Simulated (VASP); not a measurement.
HgS: transverse stress against strain

HgS (zinc blende, F-43m, 26.994 Å³/atom and stress up to 0.10 GPa in the relaxed cell, cube axes along x, y and z) under an equal strain ε along x and y, with z held. PBE in VASP (plane waves, PAW), 480 eV, 10×10×10 Γ-centred mesh, Methfessel-Paxton smearing 0.10 eV; ions are relaxed, or left where forces stay under 0.02 eV/Å, within the symmetry of each cell. Against the start cell, which lies near the measured one, the relaxed cell differs by 7.9 % in volume; the values below rest on it. Stress is positive for a compressed cell.

Here s stands for strain and y for stress zz.

| strain (%) | stress zz (GPa) |
|---|---|
| -3.00 | ? |
| -1.50 | 1.53 |
| -1.00 | 1.01 |
| -0.50 | 0.51 |
| 0.00 | 0.10 |
| 0.50 | -0.40 |
| 1.00 | -0.81 |
| 1.50 | -1.21 |

Task: Fit y against s with a straight line, and predict the withheld value at s = -3.00.

Result: Means: s 0, y 0.104. About the means, the sum of products is -6.3850 and the sum of squares of s is 7.0000; the slope is their ratio. Least squares gives y = 0.104 - 0.9121·s. Residuals (row less fit): 0.058, -0.006, -0.050, -0.004, -0.048, -0.002, 0.054; standard error 0.047 (degrees of freedom: 5). The slope gives the elastic constant 2C12 = 91 ± 2 GPa (± standard error of the fit, which holds the terms cut off). At the withheld row, y = 0.104 - 0.9121 × (-3.0) = 2.840 GPa. The calculation gives 3.32 GPa, 0.480 GPa above the prediction (10.6 % of the range of y in the table). The row lies outside the fitted rows, so this is an extrapolation. From the scatter of the fitted rows alone, a prediction at this place has a standard error of 0.074 GPa, so the miss is 6.5 times that.

A polynomial of degree 2 through the 12 other runs of the series gives 3.28 there, so most of the miss is curvature that the fit leaves out. This level leaves no gap over 0.05 eV at strain -3.00, -1.50, -1.00, -0.50, 0.00, 0.50, 1.00, 1.50 %. Spin-orbit coupling is left out, which can shift these values for the heavy elements here. HgS is here metacinnabar; cinnabar is the stable form. Rows are the converged runs of the series near zero and its far end, less any whose ions stayed unrelaxed beside relaxed ones; series whose fitted rows scatter by over a few per cent of the range, as at a crossing or softening among them, aren't shown in this form. Most that stay on the fit to the last digits aren't either.
